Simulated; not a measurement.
Start of a relaxation of (ZnO)2/(CdO)6 wurtzite (11-20) superlattice on CdO (CdO held in this type, which need not be the stable form):

```
CELL_PARAMETERS angstrom
      6.35655     0.00000     0.00000
      0.00000     5.79656     0.00000
      0.00000     0.00000    14.04226
ATOMIC_POSITIONS crystal
  Zn 0.00000 0.00000 0.00000
  O  0.00000 0.37600 0.00000
  Zn 0.66667 0.50000 0.00000
  O  0.66667 0.87600 0.00000
  Zn 0.50000 0.00000 0.10797
  O  0.50000 0.37600 0.10797
  Zn 0.16667 0.50000 0.10797
  O  0.16667 0.87600 0.10797
  Cd 0.00000 0.00000 0.22730
  O  0.00000 0.37600 0.22730
  Cd 0.66667 0.50000 0.22730
  O  0.66667 0.87600 0.22730
  Cd 0.50000 0.00000 0.35798
  O  0.50000 0.37600 0.35798
  Cd 0.16667 0.50000 0.35798
  O  0.16667 0.87600 0.35798
  Cd 0.00000 0.00000 0.48865
  O  0.00000 0.37600 0.48865
  Cd 0.66667 0.50000 0.48865
  O  0.66667 0.87600 0.48865
  Cd 0.50000 0.00000 0.61932
  O  0.50000 0.37600 0.61932
  Cd 0.16667 0.50000 0.61932
  O  0.16667 0.87600 0.61932
  Cd 0.00000 0.00000 0.75000
  O  0.00000 0.37600 0.75000
  Cd 0.66667 0.50000 0.75000
  O  0.66667 0.87600 0.75000
  Cd 0.50000 0.00000 0.88068
  O  0.50000 0.37600 0.88068
  Cd 0.16667 0.50000 0.88068
  O  0.16667 0.87600 0.88068
```

Level of theory: PBE (plane waves to 420 eV, PAW). Scalar-relativistic, without spin–orbit coupling. Its k-point mesh 5×5×2, Fermi–Dirac width 0.01 eV.

Held fixed: cell quantities a, b, angles; free forces relaxed under 0.02 eV/Å.

**Question.** What does it relax into, and how much energy is released?

**Answer.** The energy falls by 1.014 eV, and the end has space group Pca2_1, which the start had and the run cannot lower.

```
CELL_PARAMETERS angstrom
      6.35655     0.00000     0.00000
      0.00000     5.79656     0.00000
      0.00000     0.00000    13.94573
ATOMIC_POSITIONS crystal
  Zn 0.99251 0.98839 0.99993
  O  0.97307 0.34697 0.00571
  Zn 0.67416 0.48839 0.99993
  O  0.69360 0.84697 0.00571
  Zn 0.49251 0.98839 0.10804
  O  0.47307 0.34697 0.10227
  Zn 0.17416 0.48839 0.10804
  O  0.19360 0.84697 0.10227
  Cd 0.99810 0.99731 0.22372
  O  0.00813 0.38809 0.22309
  Cd 0.66856 0.49731 0.22372
  O  0.65854 0.88809 0.22309
  Cd 0.49704 0.00210 0.35647
  O  0.50369 0.38870 0.35660
  Cd 0.16963 0.50210 0.35647
  O  0.16297 0.88870 0.35660
  Cd 0.99817 0.00314 0.48838
  O  0.00200 0.38930 0.48794
  Cd 0.66850 0.50314 0.48838
  O  0.66466 0.88930 0.48794
  Cd 0.49817 0.00314 0.61960
  O  0.50200 0.38930 0.62004
  Cd 0.16850 0.50314 0.61960
  O  0.16466 0.88930 0.62004
  Cd 0.99704 0.00210 0.75151
  O  0.00369 0.38870 0.75138
  Cd 0.66963 0.50210 0.75151
  O  0.66297 0.88870 0.75138
  Cd 0.49810 0.99731 0.88426
  O  0.50813 0.38809 0.88488
  Cd 0.16856 0.49731 0.88426
  O  0.15854 0.88809 0.88488
```
